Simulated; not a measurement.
## (Pb,Sn)Se: PbSnSe2

A 32-atom cell of (Pb,Sn)Se started in the rock salt structure, site fractions Pb 0.500, Sn 0.500, short-range order -0.21 among the nearest mixed sites (0 is random, a negative value favours unlike neighbours), space group Cm at the end.

The mixing enthalpy is taken against the end members in the rock salt type (which need not be the stable form of SnSe), relaxed in the same cell and mesh, with SnSe held in the symmetric form, which may not be a minimum.

Method: PBE (plane waves to 420 eV, PAW). No spin–orbit coupling; with elements this heavy it can move edges by tenths of an eV. Its k-point mesh 3×3×3, Fermi–Dirac width 0.01 eV.

volume per atom: 29.01 Å³
Se–Sn bonds: 3.063 Å on average, from 3.030 to 3.081 (48)
Pb–Se bonds: 3.082 Å on average, from 3.067 to 3.115 (48)
mixing enthalpy per site of the mixed sublattice: 9 meV
departure of the mean lattice parameter from Vegard's line: under 0.15 %, inside the noise of the relaxations
PBE gap over the mesh and listed points off it: closed or nearly so

```
CELL_PARAMETERS angstrom
     -6.14546     6.14463     6.14473
      6.14546    -6.14607     6.14617
      6.14546     6.14607    -6.14617
ATOMIC_POSITIONS crystal
  Sn 0.99999 0.24968 0.75037
  Pb 0.00000 0.50067 0.50024
  Sn 0.99999 0.74962 0.25032
  Sn 0.24993 0.99967 0.75026
  Pb 0.00000 0.99976 0.99933
  Pb 0.24999 0.24974 0.50026
  Pb 0.25003 0.50025 0.24978
  Sn 0.50005 0.75107 0.75036
  Sn 0.24997 0.75030 0.99967
  Pb 0.49997 0.99976 0.50018
  Sn 0.50005 0.24970 0.24898
  Pb 0.75047 0.50024 0.75023
  Pb 0.49997 0.49980 0.00021
  Sn 0.75061 0.75031 0.50031
  Pb 0.74951 0.99974 0.24977
  Sn 0.74935 0.24972 0.99963
  Se 0.50006 0.75004 0.25003
  Se 0.49704 0.99999 0.99705
  Se 0.50003 0.24689 0.75314
  Se 0.75001 0.49998 0.24995
  Se 0.50308 0.50310 0.49998
  Se 0.75001 0.75002 0.00004
  Se 0.75001 0.00006 0.75003
  Se 0.99682 0.25000 0.24683
  Se 0.75001 0.24997 0.49999
  Se 0.99992 0.49994 0.99999
  Se 0.00308 0.75303 0.75005
  Se 0.25002 0.99692 0.24688
  Se 0.99996 0.99693 0.50303
  Se 0.25001 0.24694 0.99697
  Se 0.25002 0.50313 0.75309
  Se 0.25001 0.75305 0.50307
```
